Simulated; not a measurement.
**C (R-3m, No. 166, 4 atoms in the cell; start mp-569304; another form than the element's usual one)**

Computed with PBEsol (PAW).

Run with plane-wave cutoff 520 eV, 16×16×16 k mesh, Fermi–Dirac smearing 0.01 eV, scalar-relativistic PAW data made under PBE.

Cell (relaxed at this level):

```cif
data_C4
_chemical_formula_sum 'C4'
_space_group_name_H-M_alt 'P 1'
_space_group_IT_number 1
_cell_length_a 11.21177
_cell_length_b 11.21177
_cell_length_c 11.21177
_cell_angle_alpha 12.590
_cell_angle_beta 12.590
_cell_angle_gamma 12.590
loop_
_space_group_symop_operation_xyz
  'x, y, z'
loop_
_atom_site_label
_atom_site_type_symbol
_atom_site_fract_x
_atom_site_fract_y
_atom_site_fract_z
_atom_site_occupancy
C1 C 0.94504 0.94504 0.94504 1
C2 C 0.05496 0.05496 0.05496 1
C3 C 0.27837 0.27837 0.27837 1
C4 C 0.72163 0.72163 0.72163 1
```

For C (R-3m, No. 166, 4 atoms in the cell; start mp-569304; another form than the element's usual one), the band gap comes out as 0.02 eV (under three smearing widths, so not firm) and the Γ–Γ gap is 6.07 eV.

Static lattice: no zero-point or thermal effects.

Computing time: very roughly 20 core-seconds.

A start named mp-… is a Materials Project structure, which need not be a measured phase.

The program is an electronic-structure code.
